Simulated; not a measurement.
Adsorption energy and surface dipole of F on the 1x1 (101) surface of anatase TiO2 (cut with top plane O), one in a 2x1 cell, started at the site 'top O #2', worked from the runs' numbers; total energies count from the potentials' own zero.

Host crystal: anatase TiO2, with a band gap (PBE, scalar-relativistic without spin-orbit coupling).

Level of theory: RPBE, at the PBE geometry (plane waves to 420 eV, PAW).

Model: 37-atom slab, 9.4 Å thick at the start under the adsorbate (thin: gaps and levels are the slab's own), 3x4x1 mesh, Fermi-Dirac 0.01 eV, dipole correction, single point; no symmetry held, on the structure that PBE left; spin-polarised, ending with about 1.0 μB a cell, a value that depends on the mesh; orders that need a larger cell were not tried, no spin-orbit, no U, no dispersion correction. The slab shows no gap over 0.04 eV on its mesh. The program's check for a lower electronic state was not made. At the end it is bonded to Ti. In PBE it is, or lies within 0.03 eV of, the lowest of the starts that converged; the order may differ at this level.

| quantity | value |
|---|---|
| slab with the adsorbate | -44566.043 eV |
| clean slab, same cell and mesh | -43757.536 eV |
| reference, ½ F2(g) | -807.793 eV |
| area of the cell | 39.58 Å² |
| change of the step from the bottom to the top vacuum level | 1.170 eV |

**Question.** What is the adsorption energy against this reference?

**Answer.** E(slab + adsorbate) − E(slab) − E(reference) = -0.71 eV, so in this state the adsorbate is more stable than in the reference, at a coverage of 2.53 a nm².

**Question.** What dipole does adsorption add to the slab along the outward normal (Helmholtz relation, ε₀ = 0.005526 e/(V·Å))?

**Answer.** p = −ε₀·A·ΔV = -0.256 e·Å = -1.23 D; its negative end points to the vacuum, which raises the vacuum level.
